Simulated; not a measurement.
Take TiPt3 in the Cu3Au type structure (space group Pm-3m, No. 221; a = 3.948 Å; relaxed with 0.1 eV smearing) as the base. Axes: x, y, z lie along the cube axes.

Calculations: Kohn–Sham DFT with the PBE functional, run with PAW and 420 eV plane waves, no spin-orbit coupling.

One thing is altered: tensor shear ε_xy = +1.67 % (engineering shear γ = 0.0334), atoms relaxed at fixed cell.

Q: Predict the stress tensor and what it implies for the stiffness.

A: Stress of the strained cell less that of the base (GPa, compression positive):
```
    0.5    -4.5     0.0
   -4.5     0.5     0.0
    0.0     0.0    -0.1
```

Then −Δσ/γ with γ = 2ε = 0.0334 gives secant stiffness values (nonlinear terms included at this strain): C66 ≈ 135 GPa.

As a check, the harmonic strain energy −½ V₀ Δσ:ε is 7.3 meV/atom; the computed energy rise is 7.2 meV/atom.

Stability against distortions was not tested. The final runs are not spin-polarised.
